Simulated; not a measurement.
SiS₂ (I-42d, No. 122, 6 atoms in the cell; start COD 1528804; the formula has other measured phases), treated with r²SCAN+rVV10 (plane waves, PAW).

Numerical settings: plane-wave cutoff 560 eV, 10×10×10 k mesh, Fermi–Dirac smearing 0.01 eV, scalar-relativistic PAW data made under PBE.

Cell (relaxed at this level):

```xyz
6
Lattice="-2.7304 2.7304 4.3642 2.7304 -2.7304 4.3642 2.7304 2.7304 -4.3642" Properties=species:S:1:pos:R:3 pbc="T T T"
S      1.2282     1.3652     1.0911
S     -1.3652     1.5022     3.2732
S      1.5022     1.3652     5.4553
S      4.0957     1.2282    -1.0911
Si     0.0000     0.0000     0.0000
Si     0.0000     2.7304     2.1821
```

Task: What does this level give for the band gap and smallest direct gap on the k points sampled?

Result: 
* **band gap**: 3.32 eV (indirect)
* **smallest direct gap on the k points sampled**: 3.47 eV

Note: the relaxation could not lower the start's symmetry, so a distorted cell can lie lower.

Computing time: about 100 core-seconds (a rough figure).
